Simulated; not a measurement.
Structures of equal composition on the (111) surface of silicon (Si plane on top): (√3x√3)R30° Al adatom at H3; (√3x√3)R30° Al adatom at T4. The slabs share one bottom face, and each structure is named by its start. These are constructed structures in small cells; real faces may alloy, dewet or reconstruct in larger ones, and not all known structures of the face are among them. Slabs of about 13 Å with all that they carry, Fermi-Dirac smearing of 0.025 eV. Bottom of the slabs: F caps. Relaxed from the named starts with such symmetry as they have, on meshes of like density; energies extrapolated to zero smearing; no spin-orbit coupling, no U. Spin-polarised runs, if any, are marked in brackets, and their order is one that fits the cell; the others ran without spin. Where a second, spin-polarised start was run, the lower counts.

The numbers are results of PBE (plane waves to 420 eV, PAW), not measurements.

Problem. Rank these by energy per 1x1 cell (lowest first), as PBE gives it.

Solution. (√3x√3)R30° Al adatom at T4 (0.000 eV), (√3x√3)R30° Al adatom at H3 (0.107 eV)
